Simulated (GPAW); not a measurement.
Band structure of C (P-1, 2 atoms in the cell).

```
CELL_PARAMETERS angstrom
      2.18163     0.00000     0.00000
     -1.09082     1.88935     0.00000
      0.00000     0.00000     3.54209
ATOMIC_POSITIONS crystal
  C  0.29410 0.64514 0.25093
  C  0.70590 0.35486 0.74907
```

Level of theory: PBE, GPAW PAW datasets PBE (gpaw-data 1.0.1) (plane waves; GPAW).

Settings: mode = pw; ecut = 900 eV; xc = PBE; kpts = 14 14 8; mesh shift (steps) = 0 0 0; occupations.name = methfessel-paxton; occupations.width = 0.05 eV; occupations.order = 0; nbands = -6; convergence.density = 1e-05 e/electron; convergence.energy = 1e-05 eV/electron; symmetry.symmorphic = false; symmetry.tolerance = 0.0005; maxiter = 150.

The starting cell was generated: these elements placed on a structure prototype, without a prior relaxation; it need not be a known phase or ordering of this composition. Its atoms were displaced at random from the sites of space group no. 194.

Levels in eV from the Fermi level, bands 1 to 8:
| point | 1 | 2 | 3 | 4 | 5 | 6 | 7 | 8 |
|---|---|---|---|---|---|---|---|---|
| Γ | -18.61 | -9.16 | -8.46 | 6.02 | 6.68 | 7.62 | 8.31 | 8.33 |
| M | -10.16 | -9.83 | -2.09 | -2.08 | -0.79 | 0.68 | 2.38 | 6.39 |
| K | -8.13 | -7.49 | -5.93 | -0.01 | 0.16 | 0.17 | 0.27 | 1.72 |
| A | -16.15 | -16.06 | 1.74 | 1.85 | 7.11 | 7.15 | 7.18 | 7.20 |
| L | -7.93 | -7.86 | -7.47 | -7.39 | 4.06 | 4.13 | 4.68 | 4.69 |
| H | -6.05 | -5.97 | -5.24 | -5.17 | -3.63 | -3.55 | 5.80 | 5.83 |

Bands cross the Fermi level along this path, so the cell is metallic at this level.
